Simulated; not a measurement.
KF, response to strain

Start from KF in the rock salt structure (space group Fm-3m, No. 225; a = 5.307 Å). Axes: x, y, z lie along the cube axes.

Strains are applied to the cell and any free atomic positions relax; under biaxial strain the out-of-plane vector relaxes too.

Computed with an electronic-structure code, PBEsol, PAW, cutoff 420 eV, no SOC.

```csv
"biaxial strain, plane normal [001], relaxed out of plane (%)",band gap (eV)
-3,6.36
-2.5,6.33
-2,?
-1.5,6.26
-1,6.22
-0.5,6.19
0,6.15
```

Fit E_g = E₀ + Dε (ε in %) to the rows shown and predict the withheld row.

Least squares on the printed values gives E₀ = 6.15 eV, D = -70.2 meV per % of strain (largest residual 0.00 eV); this predicts 6.29 eV, and the run gives 6.29 eV, in agreement.

No phonon test of stability was made.
